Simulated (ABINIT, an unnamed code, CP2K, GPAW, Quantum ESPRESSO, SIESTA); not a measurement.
## One structure in several programs: BaSn (Cmcm, 4 atoms in the cell)

Self-consistent single point.

```yaml
crystal:
  lattice:
    - [2.68307, -6.36291, 0.00000]
    - [2.68307, 6.36291, 0.00000]
    - [0.00000, 0.00000, 4.71514]
  atoms:
    - { symbol: Ba, position: [0.13558, 0.86442, 0.25000] }
    - { symbol: Ba, position: [0.86442, 0.13558, 0.75000] }
    - { symbol: Sn, position: [0.42794, 0.57206, 0.25000] }
    - { symbol: Sn, position: [0.57206, 0.42794, 0.75000] }
```

All programs got the same cell, k-point mesh and kind of occupations (in the unnamed code's words: kpoints.mp_grid.grid = 5 5 5; scf.occupations.method = fermi_dirac; scf.occupations.width = 0.05 eV); potentials, basis and cutoffs are each program's usual ones.

```
code                                                                                                                                      model  pressure (GPa)  largest force (eV/Å)  k-points       cutoff
----------------  -----------------------------------------------------------------------------------------------------------------------------  --------------  --------------------  --------  -----------
GPAW                                                                                      PBEsol, GPAW PAW datasets PBEsol (made by gpaw-setup)           -1.46                 0.061        27       550 eV
ABINIT                                                           PBEsol, norm-conserving pseudopotentials (PseudoDojo nc-sr-04 PBEsol standard)           -1.52                 0.063        27        36 Ha
CP2K                                                                 PBEsol, GPW, DZVP-MOLOPT-SR-GTH basis, GTH-PBE potentials (GTH_POTENTIALS)            0.10                 0.181        63  grid 500 Ry
Quantum ESPRESSO                                                                           PBEsol, GBRV 1.5 ultrasoft (PBESOL) pseudopotentials           -1.52                 0.057        27        40 Ry
unnamed                                                                                                         PBEsol, PAW files made with PBE           -1.51                 0.065        27      default
SIESTA            GGA PBEsol, numerical atomic orbitals TZP, PseudoDojo PBEsol standard norm-conserving potentials (rewritten from UPF to PSML)            0.94                 0.364        63  grid 400 Ry
```

Size of the force on each atom (eV/Å): Sizes of forces hide their directions.

```
code                Ba1    Ba2    Sn3    Sn4
----------------  -----  -----  -----  -----
GPAW              0.046  0.046  0.061  0.061
ABINIT            0.063  0.063  0.038  0.038
CP2K              0.038  0.038  0.181  0.181
Quantum ESPRESSO  0.057  0.057  0.044  0.044
unnamed           0.065  0.065  0.041  0.041
SIESTA            0.098  0.098  0.364  0.364
```

The spread over the programs that give each value: pressure within 2.46 GPa; largest force within 0.307 eV/Å.

The starting cell comes from a database of computed structures (which also holds hypothetical and non-ambient phases and stackings), without a prior relaxation at this level.

Problem. Why do the programs differ, and what cannot be compared?

Solution. Differences of this kind can come from the potentials, where these differ, and from what each basis and cutoff leave unconverged. The valence holds different numbers of electrons (GPAW 48, ABINIT 48, CP2K 28, Quantum ESPRESSO 48, the unnamed code 48, SIESTA 48). The zero of total energies and Fermi levels follows the potentials and each program's conventions, so they are not compared here. CP2K and SIESTA use small atom-centred bases, whose incompleteness enters pressures, forces and empty levels differently from a plane-wave cutoff. The unnamed code's pressure is given at a fixed set of plane waves, as the other plane-wave codes print theirs. The programs reduce the same mesh by symmetry to different extents, which changes the work and not the result. In the pressure, CP2K (by 1.61) and SIESTA (by 2.46) lie more than 1 GPa from the median of the plane-wave programs. In the forces on the Sn atoms, CP2K and SIESTA lie more than 0.08 eV/Å from the median of the plane-wave programs.

Left out of this page: Elk and FLEUR (not drawn, or without a comparable value).

Keys are those of the unnamed code.
